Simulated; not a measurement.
CsCl-type NaI (model structure) was calculated with PBE (plane waves, PAW).

Settings: plane-wave cutoff 500 eV, 8×8×8 k mesh, gaussian smearing 0.02 eV, scalar-relativistic PAW data made under PBE.

Cell (relaxed at this level):

```cif
data_INa
_chemical_formula_sum 'Na1 I1'
_space_group_name_H-M_alt 'P 1'
_space_group_IT_number 1
_cell_length_a 4.06205
_cell_length_b 4.06205
_cell_length_c 4.06205
_cell_angle_alpha 90.000
_cell_angle_beta 90.000
_cell_angle_gamma 90.000
loop_
_space_group_symop_operation_xyz
  'x, y, z'
loop_
_atom_site_label
_atom_site_type_symbol
_atom_site_fract_x
_atom_site_fract_y
_atom_site_fract_z
_atom_site_occupancy
Na1 Na 0.00000 0.00000 0.00000 1
I1 I 0.50000 0.50000 0.50000 1
```

Question: Estimate the band gap that the calculation returns.

Answer: 
- band gap = 2.28 eV (on the SCF k mesh)

Note: the cell keeps the symmetry of its start, so it can be a saddle point.

Spin–orbit coupling is not included; with these elements it can move the gap by several tenths of an eV or more.

The computed numbers hold no vibrational or temperature effects.

A model structure was made by putting elements into a prototype or built by hand; it is no filed structure, need not be a known phase, and can be a saddle point held by its symmetry.

The program is a quantum-chemistry and plane-wave code.
